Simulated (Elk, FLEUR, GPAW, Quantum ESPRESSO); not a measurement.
## EuCd2Sb2 (P-3m1, 5 atoms in the cell) computed with different codes at matched settings

Self-consistent single point.

```
CELL_PARAMETERS angstrom
      4.74392     0.00000     0.00000
     -2.37196     4.10836     0.00000
      0.00000     0.00000     7.70452
ATOMIC_POSITIONS crystal
  Eu 0.00000 0.00000 0.00000
  Cd 0.66667 0.33333 0.36530
  Cd 0.33333 0.66667 0.63470
  Sb 0.66667 0.33333 0.75441
  Sb 0.33333 0.66667 0.24559
```
Moments meant for the start (each program seeds them in its own way; μB, in the order of the atoms Eu Cd Cd Sb Sb): 7.0 0.0 0.0 0.0 0.0.

All programs got the same cell, k-point mesh and kind of occupations, and the same starting moments (in GPAW's words: spinpol = true; kpts = 4 4 2; mesh shift (steps) = 0 0 0; occupations.name = fermi-dirac; occupations.width = 0.136 eV); potentials, basis and cutoffs are each program's usual ones.

| code | model | size of the net moment (μB/atom) | cutoff |
|---|---|---|---|
| GPAW | LDA (Perdew-Wang 92), GPAW PAW datasets LDA (gpaw-data 1.0.1) | 1.37 | 850 eV |
| FLEUR | LDA (Vosko-Wilk-Nusair), all-electron FLAPW (FLEUR), scalar-relativistic valence | 1.38 | Kmax 4 1/bohr |
| Quantum ESPRESSO | LDA (PZ), SSSP 1.1.2 efficiency (PBE) pseudopotentials | 1.37 | 50 Ry |
| Elk | LDA (PW92), all-electron FP-LAPW, Elk's shipped species files, APW+lo basis with extra local orbitals | 1.38 | rgkmax 8 |

Size of the force on each atom (eV/Å): Sizes of forces hide their directions: on the Sb atoms the two programs' forces point opposite ways. Quantum ESPRESSO warned that the SCF correction is large compared to its forces, so its small values are rough.

| code | Eu1 | Cd2 | Cd3 | Sb4 | Sb5 |
|---|---|---|---|---|---|
| GPAW | 0.000 | 0.007 | 0.007 | 0.069 | 0.069 |
| Quantum ESPRESSO | 0.000 | 0.010 | 0.010 | 0.014 | 0.014 |

The spread over the programs that give each value: size of the net moment within 0.01 μB/atom.

The starting cell comes from a database of computed structures (which also holds hypothetical and non-ambient phases and stackings), without a prior relaxation at this level. On GPAW's run: Spin-orbit coupling is off. With one magnetic atom in the cell only a parallel order is possible. With U or open f shells several self-consistent states can exist. The f electrons are in the valence without U or exact exchange, which can misplace them near the Fermi level. Spin-orbit terms, which matter for f shells, are left out. In the base run, with a pressure of about -4 GPa the cell is away from its equilibrium volume at this level. Without a gap this mesh is coarse (it stands for a supercell whose shortest vector is 15 Å).

Problem. Why do the programs differ, and what cannot be compared?

Solution. Differences of this kind can come from the potentials, where these differ, and from what each basis and cutoff leave unconverged. Quantum ESPRESSO ran LDA on potentials made for PBE, which is inconsistent and can shift its forces, while GPAW's datasets were made for LDA. The valence holds different numbers of electrons (GPAW 71, FLEUR 83, Quantum ESPRESSO 71). The zero of total energies and Fermi levels follows the potentials and each program's conventions, so they are not compared here. FLEUR and Elk treat all electrons, but the usual bases taken here (sphere radii, linearisation, local orbitals, empty states) were not tested for convergence, so the values are no reference for the others. The same LDA comes in different parametrisations, which differ slightly. Site moments depend on each program's spheres or projections; the total moment of the cell does not.

The shared mesh is coarse (it stands for a supercell whose shortest vector is 15 Å), so the values are not converged in it.

Left out of this page: unnamed code (with a known weakness of the program).

Keys are those of the unnamed code.
